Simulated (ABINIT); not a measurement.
Variants of one calculation on a (001) slab of CsPbBr3 (cut from a parent of space group no. 221; 10 atoms in the cell)

```
CsPbBr3
1.0
    5.88914     0.00000     0.00000
    0.00000     5.88914     0.00000
    0.00000     0.00000    24.92290
Cs Pb Br
2 2 6
Cartesian
  0.00000   0.00000  10.97430
  0.00000   0.00000  16.92290
  2.94457   2.94457   8.00000
  2.94457   2.94457  13.94860
  2.94457   2.94457  10.97430
  0.00000   2.94457   8.00000
  2.94457   0.00000   8.00000
  2.94457   2.94457  16.92290
  0.00000   2.94457  13.94860
  2.94457   0.00000  13.94860
```

Base run A: PBE, PAW (JTH v2.0 PBE PAW) (ABINIT), self-consistent single point.

Its settings: pseudos = [Cs.GGA_PBE-JTH.xml, Pb.GGA_PBE-JTH.xml, Br.GGA_PBE-JTH.xml]; ecut = 21 Ha; pawecutdg = 42 Ha; ixc = 11; occopt = 3; tsmear = 0.00499791 Ha; ngkpt = 3 3 1; nshiftk = 1; shiftk = 0 0 0; potentials = JTH v2.0 PBE PAW; nband = 55; kptopt = 1; nstep = 100; tolvrs = 1e-08; diemac = 10.

The starting cell comes from a database of computed structures (which also holds hypothetical and non-ambient phases and stackings), without a prior relaxation at this level. The slab is cut from that crystal, and its faces are unrelaxed. Its lattice was rescaled in the plane by a random factor within 2.5 % of one. Spin-orbit coupling is off. Spin polarisation is off, though cut faces can carry moments; a gap of a slab can lie between surface states. The two faces of this cut differ, and no dipole correction was used. The largest force is not converged in these runs: it changes strongly even with the band count, the stopping rule or the preconditioner, which should leave it alone, so its changes show numerical noise and not the effect of a setting. The 3 × 3 mesh misses the zone corner, where cubic CsPbBr3 has its band edges, so the gap on the mesh is not the slab's true gap.

ΔF is the free energy per atom less that of run A. 

These are the values that this program gave, and no reference: the one-centre exchange-correlation terms come from a truncated expansion.

The k-points are counted after reduction by symmetry. Run D's shifted 2 × 2 mesh leaves only one, too coarse for so small a cell, so its ΔF reflects the mesh.

Run A gave: largest force (eV/Å) 1.525; k-points 3.

Runs:
- B: nband: 55 → 60
- C: tolvrs: 1e-08 → default; toldfe: default → 3.7e-12 Ha
- D: ngkpt: 3 3 1 → 2 2 1; shiftk: 0 0 0 → 0.5 0.5 0
- E: nnsclo: default → 2
- F: pawecutdg: 42 Ha → 84 Ha
- G: diemac: 10 → 100
- H: ecut: 21 Ha → default

Task: What does run F change against A?

Result: The free energy rises by 1.5 meV/atom and the gap on the mesh stays at 3.114 eV. The largest force goes from 1.525 to 0.516 eV/Å, but this is within its numerical scatter and can't be put down to the finer grid.

Task: What does run C change against A?

Result: The free energy stays essentially unchanged (within 1 meV/atom) and the gap on the mesh stays at 3.114 eV. The largest force goes from 1.525 to 0.497 eV/Å at the same energy, which shows that it is not converged.

Task: What does run E change against A?

Result: The free energy stays essentially unchanged (within 1 meV/atom) and the gap on the mesh stays at 3.114 eV. The largest force goes from 1.525 to 1.302 eV/Å, which is numerical scatter.

```tsv
run	ΔF (meV/atom)	largest force (eV/Å)	k-points
A	0.00	1.525	3
B	0.00	1.780	3
C	0.00	0.497	3
D	-60.0	1.626	1
E	0.00	1.302	3
F	1.51	0.516	3
G	0.00	0.795	3
H	34.1	1.328	3
```
